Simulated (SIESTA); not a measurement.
SIESTA run on C (Fd-3m, 2 atoms in the cell): self-consistent single point.

Method: GGA PBEsol, numerical atomic orbitals DZP, PseudoDojo PBEsol standard norm-conserving potentials (rewritten from UPF to PSML) (SIESTA 5.4.2).

```
C
1.0
    0.00000     1.75545     1.75545
    1.75545     0.00000     1.75545
    1.75545     1.75545     0.00000
C
2
Direct
  0.50000   0.50000   0.50000
  0.75000   0.75000   0.75000
```

Reference input (self-consistent single point, DFT, GGA PBE, numerical atomic orbitals DZP, PseudoDojo PBE standard norm-conserving potentials (rewritten from UPF to PSML)): XC.functional = GGA; XC.authors = PBE; potentials = PseudoDojo PBE standard; PAO.BasisSize = DZP; PAO.EnergyShift = 0.01 Ry; MeshCutoff = 400 Ry; kgrid.MonkhorstPack = 13 13 13; OccupationFunction = FD; ElectronicTemperature = 580.23 K; MaxSCFIterations = 150; SCF.Mixer.Method = Pulay; SCF.Mixer.Weight = 0.1. This run's input differs from it in these lines:

```diff
@@ -1,2 +1,2 @@
-# files in the folder: C.psml (PseudoDojo PBE standard)
+# files in the folder: C.psml (PseudoDojo PBEsol standard)
 SystemName  C
@@ -22,3 +22,3 @@
 XC.functional                GGA
-XC.authors                   PBE
+XC.authors                   PBEsol
 PAO.BasisSize                DZP
```

Output, abridged:

```
        iscf     Eharris(eV)        E_KS(eV)     FreeEng(eV)     dDmax    Ef(eV) dHmax(eV)
   scf:    1     -319.533905     -326.311738     -326.311738  1.778117 -4.885405  1.220979
   scf:    2     -326.347695     -326.329815     -326.329815  0.009715 -4.797259  1.072811
   scf:    3     -326.443619     -326.392190     -326.392190  0.092746 -4.170076  0.008405
   scf:    4     -326.392186     -326.392189     -326.392189  0.001567 -4.178518  0.010442
   scf:    5     -326.392219     -326.392204     -326.392204  0.000959 -4.179626  0.000381
   scf:    6     -326.392204     -326.392204     -326.392204  0.000016 -4.179606  0.000204
SCF Convergence by DM+H criterion
max |DM_out - DM_in|         :     0.0000163516
max |H_out - H_in|      (eV) :     0.0002044606
SCF cycle converged after 6 iterations

Using DM_out to compute the final energy and forces

siesta: E_KS(eV) =             -326.3922

siesta: E_KS - E_eggbox =      -326.3922

siesta: Atomic forces (eV/Ang):
     1   -0.000048   -0.000048   -0.000048
     2    0.000048    0.000048    0.000048
   Tot    0.000000    0.000000    0.000000
   Max    0.000048
   Res    0.000048    sqrt( Sum f_i^2 / 3N )
   Max    0.000048    constrained

Stress tensor Voigt[x,y,z,yz,xz,xy] (kbar):     -275.50     -275.50     -275.50       -0.01       -0.01       -0.01
(Free)E + p*V (eV/cell)     -324.5318
Target enthalpy (eV/cell)     -326.3922

siesta: Program's energy decomposition (eV):
siesta: FreeEng =      -326.392204

   [... lines left out ...]
siesta: Cell volume =         10.819206 Ang**3
siesta:         275.50036759        275.49414827  kBar
   [... lines left out ...]
   1  4.000   0.632   0.393   0.458   0.458   0.458   0.448   0.448   0.448
              0.059   0.059   0.040   0.059   0.040
   2  4.000   0.632   0.393   0.457   0.457   0.457   0.449   0.449   0.449
              0.059   0.059   0.040   0.059   0.040

mulliken: Qtot =        8.000

Mulliken Atomic Populations:
Atom #   charge [q] valence [e]  Species
     1    -0.000029    4.000029  C
     2     0.000029    3.999971  C
 Total     0.000000
```

The run converged in 6 iterations. Against the reference run the pressure goes from 32.91 to 27.55 GPa and the gap on the mesh goes from 4.380 to 4.236 eV.

The starting cell comes from a database of computed structures (which also holds hypothetical and non-ambient phases and stackings), without a prior relaxation at this level. Its lattice was rescaled by a random factor within 2.5 % of one. Values carry the incompleteness of an atom-centred basis. With a pressure of about 28 GPa the cell is away from its equilibrium volume at this level.
